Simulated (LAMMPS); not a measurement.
Consider a symmetric tilt boundary about [1-10] in Ni (fcc), boundary plane (558) of one grain on (-5-58) of the other (0 K).

Computed with classical force field (static), pair style eam/alloy, file CuNi.eam.alloy (LAMMPS).

```json
{
 "boundary energy (lowest found)": "0.946 J/m²",
 "excess_volume": "0.15 Å",
 "Σ": "57",
 "rotation_about_the_axis": "82.95 °",
 "disorientation (full cubic symmetry)": "61.15 °",
 "largest_excess_energy_of_an_atom": "0.21 eV",
 "lattice constant at 0 K": "3.520 Å",
 "cost": "roughly 12 core-minutes"
}
```

Potential: file CuNi.eam.alloy of the LAMMPS distribution; its header cites Onat and Durukanoglu, J Phys Cond Matt, 26, 035404 (2014).
